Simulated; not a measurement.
DFT, PBE, plane waves, the program's default PAW files: Pt(111) slab of 4 layers, 3x3, atoms displaced (Pt36), unrelaxed, 36 atoms. Basis and mesh were picked for this test and aren't claimed converged.

- cell = 8.32, 8.32, 20.80 Å; 90, 90, 60°
- distance to the nearest atom = 2.66 to 2.76 Å
- task = single point
- k mesh = 4×4×1
- hamiltonian.xc = pbe
- kind of files = paw
- scf.occupations.method = fermi_dirac
- scf.occupations.width = 0.1 eV
- output.forces = true
- memory maximum (--max-ram) = 600GiB
- accuracy = medium (default)
- basis.precision = auto (default)
- basis.xc_grid = 2 (default)
- scf.mixing.algorithm = auto (default)
- scf.mixing.preconditioner = auto (default)
- scf.convergence.dr2_threshold = 1e-07 (default)
- scf.lower_state_search = light (default)
- k-points after symmetry = 10
- bands at the start = 389
- electrons = 648
- plane waves at Γ = 24405
- cutoff (eV) = 420
- FFT grid = 60×60×144
- symmetry operations = 1

Settings of this run: scf.eigensolver.mixed_precision = true, scf.eigensolver.kind = auto; 1 card, 32 host threads.

```
iteration  dr2 (eV)     Hψ
---------  --------  -----
1            2.92e0  16617
2           4.91e-1   7635
3            4.24e0   8625
4            1.43e1   7765
5           8.76e-2   7578
6           4.41e-2   7512
7           6.96e-3   7652
8           2.74e-3   7577
9           6.14e-4   7399
10          5.21e-4   8010
11          2.72e-4   7315
12          1.35e-4   7407
13          3.08e-4   7529
14          2.83e-4   7340
15          1.27e-5  14697
16          1.48e-5   7415
17          9.52e-6   7331
18          2.21e-6   7362
19          2.29e-6   7346
20          9.10e-7   7303
21          5.33e-7   7295
22          9.33e-8   7289
```

It converged after 22 SCF iterations.

Task: The cycle is slow. Which setting should be changed?

Result: Of the two changes tried, one helps: scf.eigensolver.mixed_precision = false (default) (11 SCF iterations), with the other inputs kept. The automatic choice of eigensolver changes with it, from Davidson to band_cg, and the timings show LDOS preconditioning of the mixing only in the faster run, so the gain can't be put down to precision or the eigensolver alone. The other change gave no gain: scf.eigensolver.kind = davidson (22). In the run with mixed_precision = false the program took: scf.mixing.algorithm MSR1, scf.mixing.preconditioner LDOS, scf.eigensolver.kind band_cg, --slots 10, --kpoint-pools 1. The change moves the result by: energy under 0.001 meV/atom, forces (largest component) 0.039 meV/Å.

Keys are those of the program.
